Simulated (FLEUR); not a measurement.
FLEUR run on GeO2 (P4_2/mnm, 6 atoms in the cell): self-consistent single point.

Method of the run: PBE, all-electron FLAPW (FLEUR), scalar-relativistic valence.

```yaml
crystal:
  lattice:
    - [4.38948, 0.00000, 0.00000]
    - [0.00000, 4.38948, 0.00000]
    - [0.00000, 0.00000, 2.86155]
  atoms:
    - { symbol: Ge, position: [0.50000, 0.50000, 0.50000] }
    - { symbol: Ge, position: [0.00000, 0.00000, 0.00000] }
    - { symbol: O, position: [0.69423, 0.69423, 0.00000] }
    - { symbol: O, position: [0.30577, 0.30577, 0.00000] }
    - { symbol: O, position: [0.80577, 0.19423, 0.50000] }
    - { symbol: O, position: [0.19423, 0.80577, 0.50000] }
```

Reference input (self-consistent single point, DFT, PBE, all-electron FLAPW (FLEUR), scalar-relativistic valence): Kmax = 4.7 1/bohr; GmaxXC = 18.8 1/bohr; xcFunctional = pbe; jspins = 1; l_soc = F; mode = hist; fermiSmearingEnergy = 0.00183747 Htr; mesh (inpgen div1-3) = 7 7 10; inpgen gamma flag = true; Gmax = 18.8 1/bohr; numbands = 0; maxIterBroyd = 15. This run's input differs from it in these lines:

```diff
@@ -18,3 +18,3 @@
 &comp jspins=1 /
-&kpt div1=7 div2=7 div3=10 gamma=t /
+&kpt div1=4 div2=4 div3=5 gamma=t /
 &end /
```

Output (repeated stretches shortened):

```
 Iteration:     1   Distance:      27.07651560 me/bohr^3
 Iteration:     2   Distance:      24.00563956 me/bohr^3
 Iteration:     3   Distance:      11.23181264 me/bohr^3
 Iteration:     4   Distance:       4.91298834 me/bohr^3
 Iteration:     5   Distance:       3.95585975 me/bohr^3
   [... 8 lines left out ...]
 Iteration:    14   Distance:       0.00014091 me/bohr^3
 Iteration:    15   Distance:       0.00001589 me/bohr^3
 Iteration:    16   Distance:       0.00001505 me/bohr^3
 Iteration:    17   Distance:       0.00000606 me/bohr^3
 Reset of history
 Run finished successfully
 Stop message:
   Structural relaxation: new displacements generated

[file out, last iteration]
             iter=     18
[...]
          total density-effective poten   -7.1429636169E+03
          total charge density-energy d   -1.9402081142E+02
 Updated energy parameters for spin:           1
[...]
 fermi energy and band-weighting factors:

[...]
FERMIE:
          first approx. to ef    (T=0)  :   0.303715 htr   (energy of the highest occ. eigenvalue)
          number of occ. states  (T=0)  :        468
          first approx. to seigv (T=0)  : -11.076402 htr
          sum of weights of occ. states :  26.000000
          sum of semicore charge        :   0.000000 e
FERHIS:  Fermi-Energy by histogram:
          bandgap                     :   0.069640 htr
   [... lines left out ...]
          charge neutrality (T=0)     :   0.000000    (zero if the highest occ. eigenvalue is "entirely" occupied)
 Direct bandgap for spin            1 :    6.9639645044132059E-002  Htr
 ---->    free energy=                     -4499.1545720654 htr
   [... lines left out ...]
      extrapolation for T->0
 ---->    total electron energy=           -4499.1545720654 htr
 ***** TOTAL FORCES ON ATOMS *****
 TOTAL FORCE FOR ATOM TYPE=  1  X=  4.147   Y=  4.147   Z=  2.704
                       FX_TOT= 0.000000 FY_TOT= 0.000000 FZ_TOT= 0.000000
 TOTAL FORCE FOR ATOM TYPE=  2  X= -2.536   Y= -2.536   Z=  0.000
                       FX_TOT= 0.001579 FY_TOT= 0.001579 FZ_TOT= 0.000000
```

The run converged in 17 iterations. FLEUR gives forces in its relaxation mode, with a further iteration, so its stop message speaks of a relaxation. Against the reference run the free energy rises by 6.0 meV/atom, the largest force goes from 0.109 to 0.115 eV/Å and the gap on the mesh stays at 1.895 eV.

The starting cell comes from a database of computed structures (which also holds hypothetical and non-ambient phases and stackings), without a prior relaxation at this level. Its lattice was rescaled by a random factor within 2.5 % of one. Values depend on the basis (sphere radii, cutoffs, local orbitals), which need not be converged.

Cost on one core of a shared machine: roughly 50 s.
